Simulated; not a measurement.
Antifluorite K₂O was calculated with PBE0-D3(BJ) (PAW).

Run with plane-wave cutoff 460 eV, 8×8×8 k mesh, Fermi–Dirac smearing 0.01 eV, scalar-relativistic PAW data made under PBE.

The cell is scaled about its equilibrium volume:

```
V (Å³/atom)  P (GPa)  direct gap at Γ (eV)  smallest gap on the k mesh (eV)
-----------  -------  --------------------  -------------------------------
19.513          2.05                 4.960                            4.280
20.027          0.96                 4.799                            4.167
20.410          0.23                 4.685                            4.087
21.054         -0.83                 4.503                            3.957
21.294         -1.19                 4.438                            3.910
21.567         -1.56                 4.366                            3.858
```

The fundamental gap (4.06 eV at the equilibrium volume, on the SCF mesh) lies elsewhere than Γ–Γ.

The program is an electronic-structure code.
